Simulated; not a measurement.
Subject: the formation energy of the neutral Cu_i in P (black phosphorus, Cmce). Reaction: 96 P (black phosphorus) + Cu (fcc) → cell A.

Cell A: a supercell of 96 sites of P (black phosphorus, Cmce) with Cu off the lattice sites (4 P at 2.21–2.29 Å); an odd number of electrons; spin state with PBE: no moments, k-point mesh 2×2×2.
```
CELL_PARAMETERS angstrom
     13.29098     0.00000     0.00000
      0.00000    10.19428     0.00000
      0.00000     0.00000    12.48166
ATOMIC_POSITIONS crystal
  P  0.99729 0.61159 0.30919
  P  0.12536 0.89094 0.02260
  P  0.99986 0.89532 0.14040
  P  0.12474 0.61188 0.19267
  P  0.12467 0.11342 0.30249
  P  0.00377 0.39035 0.02365
  P  0.12564 0.39698 0.14575
  P  0.00302 0.11229 0.17954
  P  0.00052 0.60473 0.65037
  P  0.12380 0.90031 0.35291
  P  0.99724 0.89808 0.47026
  P  0.12406 0.60866 0.52950
  P  0.12531 0.10363 0.64502
  P  0.99957 0.39837 0.35824
  P  0.12432 0.39626 0.47721
  P  0.99916 0.10798 0.52829
  P  0.00189 0.60550 0.97627
  P  0.12422 0.88859 0.68957
  P  0.99989 0.88720 0.80926
  P  0.12493 0.60442 0.85572
  P  0.12615 0.10467 0.97274
  P  0.99933 0.38837 0.69625
  P  0.12654 0.38861 0.81135
  P  0.00095 0.10244 0.85490
  P  0.24987 0.61241 0.31153
  P  0.37435 0.89092 0.02261
  P  0.24985 0.89252 0.14182
  P  0.37500 0.61184 0.19266
  P  0.37503 0.11340 0.30251
  P  0.24986 0.39628 0.02700
  P  0.37408 0.39695 0.14574
  P  0.24986 0.10832 0.18472
  P  0.24984 0.60568 0.64784
  P  0.37590 0.90029 0.35292
  P  0.24985 0.89609 0.47102
  P  0.37564 0.60864 0.52952
  P  0.37439 0.10362 0.64500
  P  0.24986 0.39812 0.35915
  P  0.37539 0.39625 0.47722
  P  0.24984 0.10726 0.52587
  P  0.24986 0.60903 0.97402
  P  0.37547 0.88857 0.68956
  P  0.24986 0.88599 0.80762
  P  0.37478 0.60440 0.85571
  P  0.37356 0.10465 0.97275
  P  0.24984 0.38985 0.69111
  P  0.37315 0.38858 0.81136
  P  0.24986 0.10070 0.85336
  P  0.50244 0.61155 0.30918
  P  0.62461 0.89268 0.02178
  P  0.49983 0.89530 0.14041
  P  0.62219 0.60726 0.18379
  P  0.62288 0.12313 0.29581
  P  0.49595 0.39035 0.02362
  P  0.62352 0.39193 0.13849
  P  0.49670 0.11225 0.17959
  P  0.49916 0.60471 0.65042
  P  0.62469 0.91289 0.34865
  P  0.50244 0.89803 0.47029
  P  0.63159 0.59237 0.54182
  P  0.62259 0.10463 0.65099
  P  0.50014 0.39833 0.35826
  P  0.62581 0.38654 0.47560
  P  0.50054 0.10794 0.52827
  P  0.49782 0.60551 0.97625
  P  0.62620 0.88862 0.69177
  P  0.49980 0.88716 0.80925
  P  0.62365 0.60326 0.85850
  P  0.62385 0.10687 0.97339
  P  0.50037 0.38834 0.69627
  P  0.62018 0.38519 0.82225
  P  0.49875 0.10240 0.85488
  P  0.74984 0.59360 0.29567
  P  0.87509 0.89268 0.02177
  P  0.74985 0.89527 0.14043
  P  0.87751 0.60731 0.18381
  P  0.87682 0.12327 0.29575
  P  0.74987 0.39159 0.02020
  P  0.87619 0.39197 0.13851
  P  0.74982 0.11243 0.17861
  P  0.74985 0.58612 0.66689
  P  0.87505 0.91304 0.34858
  P  0.74989 0.92399 0.46249
  P  0.86808 0.59239 0.54178
  P  0.87710 0.10465 0.65100
  P  0.74984 0.38420 0.35505
  P  0.87389 0.38656 0.47557
  P  0.74985 0.12457 0.53666
  P  0.74986 0.60637 0.97581
  P  0.87350 0.88864 0.69178
  P  0.74984 0.88787 0.81174
  P  0.87608 0.60328 0.85851
  P  0.87584 0.10686 0.97340
  P  0.74986 0.37321 0.70952
  P  0.87954 0.38521 0.82225
  P  0.74985 0.10393 0.85570
  Cu 0.74979 0.70668 0.44627
```

Reference: P (black phosphorus, Cmce), 96 atoms in the cell, the relaxed perfect crystal repeated, atoms not moved again, k-point mesh 2×2×2 on the run's own vectors.

Reference: Cu (fcc, Fm-3m), 1 atom in the cell; spin state with PBE: run without spin, k-point mesh 28×28×28 on the run's own vectors. Conventional cell: a = 3.563 Å, b = 3.563 Å, c = 3.563 Å, α = 90.00°, β = 90.00°, γ = 90.00°.

Plane-wave PAW calculations with the program, its default PAW set, cutoff 420 eV, 500 eV for r2SCAN. The structures are at rest with PBE+D3(BJ), within the held lattices; other levels are single points on them. Neutral cells; Fermi-Dirac smearing of at most 0.10 eV in the solids, energies taken to zero width. The lattices are those relaxed with PBE+D3(BJ), so at other levels the solids can be strained, which adds to the spread. Larger cells are relaxed from a start prepared with the learned potential CHGNet, on a coarser mesh till forces fall under 0.03 eV/Å, which some starts already meet. A dispersion term (D3(BJ), or D4 for r2SCAN) was computed beside these levels and is taken off wherever the name lacks it. Static lattices, no vibrational contributions. The structures are the rest points that the relaxations reached, not proven lowest. No correction for cell size. Mesh and cell size may move defect energies by 0.1 eV or more. Cell A has symmetry Pm within 0.02 Å and got no random move, so less symmetric positions, which may lie lower, weren't tried.

### Question
What value does r2SCAN give?

### Answer
0.98 eV, for 96 P (black phosphorus) + Cu (fcc) → cell A.

### Question
List the value at the remaining levels and say how far they part.

### Answer
```json
[
 {"Functional": "PBE+D3(BJ)", "value (eV)": "0.61", "less r2SCAN": "-0.37"},
 {"Functional": "r2SCAN+D4", "value (eV)": "0.90", "less r2SCAN": "-0.08"}
]
```

The levels shown span 0.37 eV, from PBE+D3(BJ) (0.61) to r2SCAN (0.98).
